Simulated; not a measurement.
Cell and atoms of amorphous Ge₂₂O₄₀:

```
Ge11O20
1.0
   10.00851    -0.26266    -0.39143
   -0.26266     9.94357    -0.08366
   -0.39143    -0.08366    10.37034
Ge O
22 40
Direct
  0.59823   0.73408   0.06509
  0.95634   0.29387   0.51907
  0.91332   0.74350   0.17758
  0.48436   0.43130   0.02172
  0.99943   0.59335   0.43140
  0.72170   0.25622   0.08135
  0.51782   0.61203   0.51674
  0.36493   0.72475   0.26473
  0.58879   0.39427   0.29792
  0.90052   0.80418   0.84307
  0.48616   0.12973   0.72724
  0.20536   0.10968   0.50196
  0.18990   0.93640   0.13357
  0.11751   0.52517   0.16030
  0.95103   0.04732   0.68814
  0.64340   0.92314   0.55797
  0.15791   0.66844   0.69828
  0.69904   0.12330   0.33807
  0.05319   0.21495   0.14744
  0.35479   0.42712   0.72592
  0.77495   0.33418   0.80216
  0.36035   0.87682   0.88027
  0.91137   0.46393   0.51522
  0.13881   0.36886   0.09023
  0.26472   0.62911   0.14465
  0.97557   0.60724   0.09050
  0.12102   0.27013   0.48219
  0.62282   0.74825   0.57808
  0.92412   0.22865   0.68032
  0.99262   0.97602   0.83780
  0.19818   0.11212   0.12538
  0.23372   0.85944   0.98856
  0.19854   0.49430   0.68119
  0.76604   0.79744   0.09455
  0.10068   0.50737   0.32859
  0.52253   0.83783   0.94747
  0.02240   0.88882   0.16831
  0.65147   0.19049   0.75832
  0.60130   0.56864   0.00017
  0.71315   0.10365   0.16892
  0.66023   0.96072   0.39334
  0.37260   0.66165   0.42421
  0.56929   0.23325   0.36942
  0.48705   0.51941   0.65685
  0.29867   0.88684   0.26769
  0.56516   0.28111   0.99101
  0.09639   0.70637   0.53773
  0.88849   0.69653   0.33913
  0.07422   0.01517   0.58221
  0.30883   0.76704   0.74615
  0.61888   0.51546   0.42185
  0.38556   0.04786   0.83985
  0.79744   0.94707   0.65316
  0.44766   0.42609   0.18814
  0.36895   0.25526   0.67306
  0.53064   0.73522   0.21752
  0.84132   0.26583   0.96733
  0.49963   0.00371   0.60402
  0.85564   0.18083   0.41449
  0.02494   0.68652   0.79561
  0.73423   0.38690   0.20702
  0.35541   0.43993   0.89782
```

Methods: PBE, scalar-relativistic without spin-orbit coupling; r2SCAN, scalar-relativistic without spin-orbit coupling; HSE06, scalar-relativistic without spin-orbit coupling. Neutral PBE cell, which sets geometry, pressure and energy: sampling: a 2×2×2 Γ-centred mesh; Fermi-Dirac width 0.02 eV; no spin polarisation. The usual formal charges leave 8 electrons over, so the level spacing at the Fermi energy parts defect or band states and needn't be the band gap. Exact exchange is cut at the faces of this 10 Å cell, which leaves hybrid gaps a finite-size error.

It comes from a melt-quench run on a machine-learned potential (CHGNet), relaxed afterwards by DFT. O atoms were pushed apart during the dynamics, to hinder bonds among them. The hot cell started wider than the set density and was brought back towards it in steps. It is the lowest in DFT energy of 2 quenches. It is a model cell: composition and starting density were chosen by hand, and all elements were melted together. No dispersion term was used. The quench was far faster than any real one, so the model tends to hold more defects than a real film. A cell of this size samples the disorder only roughly. Volume and shape were free in the relaxation.

**Question.** Give the pressure, the energy against reference phases and the spacing of the highest filled and lowest empty levels.

**Answer.** 
| Property | Value |
|---|---|
| Pressure on a 2×2×2 Γ-centred mesh | 0.02 GPa |
| Largest force and stress component on that mesh (the relaxation ran on the zone centre alone) | 0.09 eV/Å and 0.0 GPa |
| Energy relative to quartz-type GeO2 + germanium (lowest mix at this level among the phases computed, not always the ambient ones) | 0.073 eV/atom |
| Level spacing at the Fermi energy on a 2×2×2 Γ-centred mesh (PBE) | 2.29 eV |
| Level spacing at the Fermi energy at the zone centre (PBE) | 2.32 eV |
| Level spacing at the Fermi energy at the zone centre (r2SCAN) | 2.77 eV |
| Level spacing at the Fermi energy at the zone centre (HSE06) | 3.58 eV |
| Distance between the nearest levels spread over more than a fifth of the atoms or a third of the atoms of their main element (six at least) (PBE, zone centre) | 2.71 eV |

**Question.** At PBE and the zone centre, how localised are the states just below and above the Fermi level (participation number: the atoms over which a state spreads)?

**Answer.** The highest filled state is spread over 7.2 atoms' worth, largest on Ge19, with weights by element (charge in smoothed Voronoi cells) O 0.55, Ge 0.45. The lowest empty state is spread over 50.4 atoms' worth, largest on Ge20, with weights by element (charge in smoothed Voronoi cells) O 0.60, Ge 0.40.

At PBE the levels at the filled edge of the gap are localised (band-tail or defect states), and the nearest spread-out levels lie 2.7 eV apart at the zone centre.

Bonds are counted up to Ge-Ge 2.81 Å, Ge-O 2.08 Å, O-O 1.58 Å. Two cations that share two anions don't count as bonded, nor two that share one unless they lie closer than Ge-Ge 2.57 Å.

A PBE run started with 1 μB on atoms that lack a bond or may hold spare charge lost its moments; other starts weren't tried.
